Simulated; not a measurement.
Take ZnSiP2 in the chalcopyrite structure (space group I-42d, No. 122; a = 5.306 Å, c = 10.380 Å) as the base. Axes: x, y, z lie along a, b, c of the conventional cell.

The values are results of LDA, no spin-orbit coupling, not measurements.

Strains are applied to the cell and any free atomic positions relax.

One change was made to it. Results:

The gap character remains direct at Γ; the pressure (mean of the normal stresses, compression positive) goes from zero to -2.08 GPa; the energy rises by 4.3 meV/atom; the valence-band top at Γ (three highest levels, from the VBM) changes from 0.00, -0.11, -0.11 eV to 0.00, -0.10, -0.24 eV.

Task: What was done to the base?
(A) uniaxial strain ε_xx = +1.50 %
(B) uniaxial strain ε_xx = +2.25 %
(C) uniaxial strain ε_xx = +3.00 %

Result: B, uniaxial strain ε_xx = +2.25 %. For comparison, the energy relative to the base in the other runs: uniaxial strain ε_xx = +3.00 % gives +7.6 meV/atom; uniaxial strain ε_xx = +1.50 % gives +1.9 meV/atom.

Stability against distortions was not tested. k-point labels follow each cell's own Brillouin zone.
